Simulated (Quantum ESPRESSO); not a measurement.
Quantum ESPRESSO run on TaN (Fm-3m, 2 atoms in the cell): self-consistent single point

Computed with PBE, PseudoDojo standard norm-conserving (PBE) pseudopotentials (plane waves; Quantum ESPRESSO 7.5).

This input was run:

```fortran
&CONTROL
  calculation = 'scf'
  prefix = 'scf'
  outdir = './tmp'
  pseudo_dir = './'
  tprnfor = .true.
  tstress = .true.
/
&SYSTEM
  ibrav = 2
  A = 4.4226500000
  nat = 2
  ntyp = 2
  ecutwfc = 85
  occupations = 'smearing'
  smearing = 'gauss'
  degauss = 0.0147
/
&ELECTRONS
  conv_thr = 1.0d-10
  mixing_beta = 0.3
/
ATOMIC_SPECIES
Ta   180.9479  Ta.upf
N     14.0070  N.upf
ATOMIC_POSITIONS {angstrom}
Ta   -2.2113250000    2.2113250000    2.2113250000
N     0.0000000000    0.0000000000    0.0000000000
K_POINTS {automatic}
9 9 9  0 0 0
```

The program printed (abridged):

```
     G-vector sticks info
     --------------------
     sticks:   dense  smooth     PW     G-vecs:    dense   smooth      PW
     Sum         823     823    253                15473    15473    2637

     bravais-lattice index     =            2
     lattice parameter (alat)  =       8.3576  a.u.
     unit-cell volume          =     145.9434 (a.u.)^3
     number of atoms/cell      =            2
     number of atomic types    =            2
     number of electrons       =        18.00
     number of Kohn-Sham states=           13
     kinetic-energy cutoff     =      85.0000  Ry
     charge density cutoff     =     340.0000  Ry
     scf convergence threshold =      1.0E-10
     mixing beta               =       0.3000
     number of iterations used =            8  plain     mixing
     Exchange-correlation= PBE
                           (   1   4   3   4   0   0   0)

     crystal axes: (cart. coord. in units of alat)
               a(1) = (  -0.500000   0.000000   0.500000 )
               a(2) = (   0.000000   0.500000   0.500000 )
               a(3) = (  -0.500000   0.500000   0.000000 )

     reciprocal axes: (cart. coord. in units 2 pi/alat)
               b(1) = ( -1.000000 -1.000000  1.000000 )
               b(2) = (  1.000000  1.000000  1.000000 )
               b(3) = ( -1.000000  1.000000 -1.000000 )

     ./Ta.upf
     Pseudo is Norm-conserving + core correction, Zval = 13.0
     Using radial grid of 1450 points,  8 beta functions with:

     ./N.upf
     Pseudo is Norm-conserving + core correction, Zval =  5.0
     Using radial grid of 1058 points,  4 beta functions with:

     atomic species   valence    mass     pseudopotential
     Ta               13.00   180.94790     Ta( 1.00)
     N                 5.00    14.00700     N ( 1.00)

     48 Sym. Ops., with inversion, found

   Cartesian axes

     site n.     atom                  positions (alat units)
         1        Ta     tau(   1) = (  -0.5000000   0.5000000   0.5000000  )
         2        N      tau(   2) = (   0.0000000   0.0000000   0.0000000  )

     number of k points=    35  Gaussian smearing, width (Ry)=  0.0147
                       cart. coord. in units 2pi/alat
        k(    1) = (   0.0000000   0.0000000   0.0000000), wk =   0.0027435
        k(    2) = (  -0.1111111   0.1111111  -0.1111111), wk =   0.0219479
        k(    3) = (  -0.2222222   0.2222222  -0.2222222), wk =   0.0219479
   [... 32 lines left out ...]

     Dense  grid:    15473 G-vectors     FFT dimensions: (  36,  36,  36)

     Initial potential from superposition of free atoms

     starting charge      17.9991, renormalised to      18.0000

     Self-consistent Calculation

     iteration #  1     ecut=    85.00 Ry     beta= 0.30
     Davidson diagonalization with overlap
     ethr =  1.00E-02,  avg # of iterations =  2.3

     total energy              =    -150.99274814 Ry
     estimated scf accuracy    <       0.48706682 Ry

     iteration #  2     ecut=    85.00 Ry     beta= 0.30
     Davidson diagonalization with overlap
     ethr =  2.71E-03,  avg # of iterations =  2.0

     total energy              =    -151.07917777 Ry
     estimated scf accuracy    <       0.00747332 Ry

     iteration #  3     ecut=    85.00 Ry     beta= 0.30
     Davidson diagonalization with overlap
     ethr =  4.15E-05,  avg # of iterations =  4.8

     total energy              =    -151.07992532 Ry
     estimated scf accuracy    <       0.00362413 Ry

   [... 7 blocks of this kind left out ...]

     iteration # 11     ecut=    85.00 Ry     beta= 0.30
     Davidson diagonalization with overlap
     ethr =  8.28E-11,  avg # of iterations =  2.0

     total energy              =    -151.08033528 Ry
     estimated scf accuracy    <          5.4E-10 Ry

     iteration # 12     ecut=    85.00 Ry     beta= 0.30
     Davidson diagonalization with overlap
     ethr =  3.01E-12,  avg # of iterations =  2.8

     End of self-consistent calculation

          k = 0.0000 0.0000 0.0000 (  1917 PWs)   bands (ev):

   -48.4109 -14.6244 -14.6244 -14.6244   2.4626  17.3538  17.3538  17.3538
    19.1267  19.1267  19.1267  21.2571  21.2571

          k =-0.1111 0.1111-0.1111 (  1940 PWs)   bands (ev):

   -48.4049 -14.7242 -14.6336 -14.6336   2.7446  16.0855  16.5115  16.5115
    19.5437  19.5437  19.5851  22.3188  22.3188

   [... 33 blocks of this kind left out ...]

     the Fermi energy is    21.0584 ev

!    total energy              =    -151.08033528 Ry
     estimated scf accuracy    <          7.5E-11 Ry
     smearing contrib. (-TS)   =      -0.00132249 Ry
     internal energy E=F+TS    =    -151.07901279 Ry

     The total energy is F=E-TS. E is the sum of the following terms:
     one-electron contribution =      -7.12985441 Ry
     hartree contribution      =      15.26382812 Ry
     xc contribution           =     -35.83679509 Ry
     ewald contribution        =    -123.37619141 Ry

     convergence has been achieved in  12 iterations

     Forces acting on atoms (cartesian axes, Ry/au):

     atom    1 type  1   force =     0.00000000    0.00000000    0.00000000
     atom    2 type  2   force =     0.00000000    0.00000000   -0.00000000

     Total force =     0.000000     Total SCF correction =     0.000000

          total   stress  (Ry/bohr**3)                   (kbar)     P=      -14.81
  -0.00010066  -0.00000000  -0.00000000          -14.81       -0.00       -0.00
  -0.00000000  -0.00010066   0.00000000           -0.00      -14.81        0.00
  -0.00000000   0.00000000  -0.00010066           -0.00        0.00      -14.81

   JOB DONE.
```

The run converged in 12 iterations.

The starting cell comes from a database of computed structures (which also holds hypothetical and non-ambient phases and stackings), without a prior relaxation at this level. Spin polarisation is off.
